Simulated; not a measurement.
## Refining one setting for Zn3N2 (Ia-3, 40 atoms in the cell)

```xyz
40
Lattice="-4.7839 4.7839 4.7839 4.7839 -4.7839 4.7839 4.7839 4.7839 -4.7839" Properties=species:S:1:pos:R:3 pbc="T T T"
N      2.3920     2.3920     2.3920
N     -2.3920     2.3920     2.3920
N      2.3920     2.3920    -2.3920
N      2.3920    -2.3920     2.3920
N      4.4634     0.0000     2.3920
N      0.3205     0.0000     7.1759
N      2.3920     4.4634     0.0000
N      7.1759     0.3205     0.0000
N      0.0000     2.3920     4.4634
N      0.0000     7.1759     0.3205
N      0.3205     4.7839     2.3920
N      4.4634     4.7839    -2.3920
N      2.3920     0.3205     4.7839
N     -2.3920     4.4634     4.7839
N      4.7839     2.3920     0.3205
N      4.7839    -2.3920     4.4634
Zn     3.7362     1.4629     3.6664
Zn     5.8316     3.3210     3.6664
Zn     1.0477     1.4629     5.9014
Zn    -1.0477     3.3210     5.9014
Zn     3.6664     3.7362     1.4629
Zn     3.6664     5.8316     3.3210
Zn     5.9014     1.0477     1.4629
Zn     5.9014    -1.0477     3.3210
Zn     1.4629     3.6664     3.7362
Zn     3.3210     3.6664     5.8316
Zn     1.4629     5.9014     1.0477
Zn     3.3210     5.9014    -1.0477
Zn     1.0477     3.3210     1.1175
Zn    -1.0477     1.4629     1.1175
Zn     3.7362     3.3210    -1.1175
Zn     5.8316     1.4629    -1.1175
Zn     1.1175     1.0477     3.3210
Zn     1.1175    -1.0477     1.4629
Zn    -1.1175     3.7362     3.3210
Zn    -1.1175     5.8316     1.4629
Zn     3.3210     1.1175     1.0477
Zn     1.4629     1.1175    -1.0477
Zn     3.3210    -1.1175     3.7362
Zn     1.4629    -1.1175     5.8316
```

Method: LDA (PW92), PAW files made with PBE (plane waves).

The starting cell was generated: these elements placed on a structure prototype, without a prior relaxation; it need not be a known phase or ordering of this composition. Its lattice was rescaled by a random factor within 2.5 % of one. The program's pressure includes its estimate of the finite-basis (Pulay) stress. Another mesh or the band path of this cell gives a smaller gap, so this value is not converged in the mesh.

Held fixed: kpoints.mp_grid.grid = 3 3 3; kpoints.mp_grid.shift = 0.5 0.5 0.5; hamiltonian.xc = lda; hamiltonian.pseudopotentials = {kind: paw} (the program's default PAW files); scf.occupations.method = fermi_dirac; scf.occupations.width = 0.1 eV.

ΔF is the free energy per atom less that of the last row (1e-12 eV).

The program corrects its stress for the error left by an unfinished SCF, so loose thresholds cost less than they might elsewhere.

```tsv
scf.convergence.dr2_threshold	ΔF (meV/atom)	pressure (GPa)	largest force (eV/Å)	gap on the mesh (eV)	iterations
0.1 eV	0.00	0.82	0.869	1.168	6
0.01 eV	0.00	0.82	0.869	1.168	6
0.001 eV	0.00	0.82	0.869	1.168	6
0.0001 eV	0.00	0.81	0.869	1.167	7
1e-05 eV	0.00	0.81	0.869	1.167	7
1e-06 eV	0.00	0.81	0.870	1.167	9
1e-08 eV	0.00	0.81	0.870	1.167	11
1e-10 eV	0.00	0.81	0.870	1.167	12
1e-12 eV	0.00	0.81	0.870	1.167	13
```

Largest force within 0.005 eV/Å of the last row: from scf.convergence.dr2_threshold = 0.1 eV on, the coarsest one. The value it settles on is 0.870 eV/Å at this level of theory and with the other settings as held.

Energy within 5 meV/atom of the last row: from scf.convergence.dr2_threshold = 0.1 eV on, the coarsest one.

The gap is read on the k-point mesh of the run and can differ from the gap over the whole zone at this level.

Keys are those of the program.
